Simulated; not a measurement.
## F on the 1x1 (0001) surface of hcp Ru, one in a 2x1 cell, started at the site 'top Ru'

Method: PBE (plane waves to 420 eV, PAW).

Slab: 9 atoms, 6.3 Å thick at the start under the adsorbate (thin: gaps and levels are the slab's own); k 6x12x1, smearing 0.1 eV, dipole-corrected; 4 atoms held, the rest relaxed; symmetry of the start imposed; no spin, no spin-orbit, no U, no dispersion correction. At the end it is bonded to Ru. In PBE it is, or lies within 0.03 eV of, the lowest of the starts that converged.

The adsorption energy against ½ F2(g) is -2.82 eV. The work function of the top face is 6.55 eV and the change of the work function comes out as 1.55 eV. The change of the step from the bottom to the top vacuum level, against the clean slab comes out as 1.60 eV, the energy released by relaxation is 0.34 eV and the height of the binding atom over the mean of the host atoms within 0.3 Å of the top one comes out as 3.166 bohr. The nearest host atoms of the binding atom, periodic images included, are one Ru at 2.08 Å and two Ru at 2.40 Å (an off-centre threefold hollow), and the largest move of a host atom is 0.07 Å. The note is in the relaxation the adsorbate left its starting site by 1.3 Å and the cost comes out as very roughly 10 core-minutes.

A negative adsorption energy means that the adsorbate is more stable on the surface than in its reference.
